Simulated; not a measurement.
Worked example: dielectric-response calculation of ScBr3 (P6_3/mmc, 8 atoms in the cell).

Method: LDA (PW92), default PAW files made with PBE (plane waves).

```
CELL_PARAMETERS angstrom
      9.88894     0.00000     0.00000
     -4.94447     8.56408     0.00000
      0.00000     0.00000     3.51372
ATOMIC_POSITIONS crystal
  Sc 0.33333 0.66667 0.75000
  Sc 0.66667 0.33333 0.25000
  Br 0.21593 0.43187 0.25000
  Br 0.78407 0.56813 0.75000
  Br 0.78407 0.21593 0.75000
  Br 0.21593 0.78407 0.25000
  Br 0.56813 0.78407 0.25000
  Br 0.43187 0.21593 0.75000
```

Reference input (self-consistent single point, DFT, LDA (PW92), plane waves, default PAW files made with PBE): basis.ecutwfc = 420 eV; kpoints.mp_grid.grid = 2 2 6; hamiltonian.xc = lda; hamiltonian.pseudopotentials = {kind: paw} (the program's default PAW files); scf.occupations.method = fermi_dirac; scf.occupations.width = 0.02 eV. This run's input differs from it in these lines:

Input:
```diff
@@ -17,3 +17,3 @@
 kpoints:
-  mp_grid: { grid: [2, 2, 6] }
+  mp_grid: { grid: [2, 2, 4] }
 hamiltonian:
@@ -22,7 +22,4 @@
 scf:
-  occupations: { method: fermi_dirac, width: 0.02 eV }
-output:
-  forces: true
-  eigenvalues: true
-  stress: true
+  occupations: { method: fixed }
+dielectric: {}
```

Log, with long lists cut:

```
SCF iter   1: F=—  HF=-20353.966662 eV  |F-HF|=—  |Δ(HF+E_count)|=         —  Δρ=4.14e-3  dr2=5.54e-2  ethr=1.77e-3  ⟨swp⟩=5.1  Hψ=1402  notcnv=0  defer=39
all-band conjugate gradients solve this SCF's bands
preconditioner: auto → Resta (q_TF=auto, 2.112 Å⁻¹)
SCF iter   2: F=—  HF=-20353.959069 eV  |F-HF|=—  |Δ(HF+E_count)|=   7.59e-3  Δρ=2.31e-3  dr2=1.09e-2  ethr=8.66e-5  ⟨swp⟩=2.0  Hψ=467  notcnv=0  defer=52
   [... lines left out ...]
SCF iter   7: F=—  HF=-20353.958325 eV  |F-HF|=—  |Δ(HF+E_count)|=   4.95e-5  Δρ=1.76e-6  dr2=3.44e-8  ethr=5.99e-10  ⟨swp⟩=2.2  Hψ=530  notcnv=0  defer=24
SCF iter   8: F=—  HF=-20353.958325 eV  |F-HF|=—  |Δ(HF+E_count)|=   7.76e-9  Δρ=5.52e-7  dr2=2.66e-9  ethr=5.37e-11  ⟨swp⟩=2.0  Hψ=498  notcnv=0  defer=24
SCF iter   9: F=—  HF=-20353.958325 eV  |F-HF|=—  |Δ(HF+E_count)|=   1.03e-9  Δρ=1.60e-7  dr2=3.05e-10  ethr=4.16e-12  ⟨swp⟩=2.6  Hψ=517  notcnv=0  defer=24
SCF iter  10: F=-20353.958325 eV  HF=-20353.958325 eV  |F-HF|=7.28e-12  |Δ(HF+E_count)|=  6.55e-11  Δρ=3.56e-8  dr2=6.33e-12  ethr=1.00e-12  ⟨swp⟩=10.1  Hψ=1243  notcnv=0
SCF 1 converged in 10 iterations: F = -20353.958325 eV  dr2 = 6.33e-12
DFPT response loops at Γ: preconditioner auto → none (the input reference at scf.mixing.eps_inf says where Resta's filter doesn't serve); β = 0.50 …
── the response to a field inside a basis, on 4×4×10 k-points: an SCF that follows is theirs, and a resumed run solves both again ──
Crystal: 8 atoms, lattice volume = 297.576 Å³
Bands: 33, of which v1, the nominal top of the filled ones, is band 32 counted from 1 (31 counted from 0)
k-points: 30 of 160 (irreducible under 8 space group operations)
Initial density: handed on by an earlier stage of this run
Initial wavefunctions: pseudopotential atomic-orbital guess (no wavefunctions were taken with the density)
Eigensolver: Dense (30 Hₖ)
   [... lines left out ...]
Free energy (F): -20353.958325 eV
Fermi energy:    0.839638 eV
   [... lines left out ...]
         0.00000    0.00000   -1.75176
    site 7:
        -0.64184   -0.25476    0.00000
        -0.25476   -0.34767    0.00000
         0.00000    0.00000   -1.75176
  Z* charge neutrality: 2.254e-2 e pre-enforcement
  solved inside a basis spanned on kpoints, on 4×4×10 k-points, its susceptibility summed on 6×6×12: ε∞ is read to err by 2.5e-2, Z* by 4.8e-2 e (field_mesh …
```

The run took 15 SCF iterations in all, over two self-consistent solutions (10 in the first). 

Summary of the result:
```
Property                                                                                                                                                        Result
----------------------------------------------------------------------------------------  ----------------------------------------------------------------------------
Free energy E − TS (on the zero of these files)                                                                                                         -20353.9583 eV
Top of the valence band (on the code's own zero)                                                                                                               0.84 eV
Gap on the k-point mesh                                                                                                                                        1.98 eV
ε∞, response solved on 4×4×10 k-points, susceptibility summed on 6×6×12 (xx, yy, zz)                                                                  2.65, 2.65, 4.70
Born charges on those meshes (mean of the diagonal, e)                                    Sc 2.74, Sc 2.74, Br -0.91, Br -0.91, Br -0.91, Br -0.91, Br -0.91, Br -0.91
```

The starting cell comes from a database of computed structures (which also holds hypothetical and non-ambient phases and stackings), without a prior relaxation at this level. Its lattice was rescaled by up to half a per cent.

Cost on one core of a shared machine: roughly 2 min.
